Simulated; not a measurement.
A structure of Zr-slab on MoSe2 (a run towards one local minimum of the spacing) (MoSe2 trigonal-prismatic (1H); facing atoms over hollows or bridges; layers strained to one cell) off equilibrium:

```
CELL_PARAMETERS angstrom
      3.28228     0.00000     0.00000
     -1.64114     2.84254     0.00000
      0.00000     0.00000    31.92000
ATOMIC_POSITIONS crystal
  Se 0.66667 0.33333 0.28195
  Mo 0.33333 0.66667 0.33427
  Se 0.66667 0.33333 0.38659
  Zr 0.33333 0.66667 0.47744
  Zr 0.00000 0.00000 0.55764
  Zr 0.33333 0.66667 0.63784
  Zr 0.00000 0.00000 0.71805
```

Calculation: PBE (plane waves to 420 eV, PAW). No spin–orbit coupling; the runs are not spin-polarised. Its k-point mesh 15×15×1, Fermi–Dirac width 0.05 eV. A dipole correction is on.

Task: What forces act on the atoms (eV/Å, in the order given)?

Result: 
```
atom     Fx     Fy      Fz
----  -----  -----  ------
Se1   0.000  0.000  -0.309
Mo2   0.000  0.000  -0.256
Se3   0.000  0.000   1.008
Zr4   0.000  0.000  -0.046
Zr5   0.000  0.000  -0.526
Zr6   0.000  0.000   0.665
Zr7   0.000  0.000  -0.536
```
